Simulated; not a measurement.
Results of PBE-D4 (plane waves, PAW) for GaSe (P-6m2, No. 187).

Run with plane-wave cutoff 500 eV, 12×12×4 k mesh (along the axes of the cell as run), gaussian smearing 0.02 eV, scalar-relativistic PAW data made under PBE.

Computed at the level's own relaxed cell.

Problem. What does this level give for the volume per atom, lattice parameter a, c axis length and band gap?

Solution. 
- volume per atom = 24.07 Å³/atom
- lattice parameter a = 3.762 Å
- c axis length = 15.707 Å
- band gap = 0.79 eV (on the SCF k mesh)

Spin–orbit coupling is not included.

It cost around 5 core-minutes (rough) of CPU time.
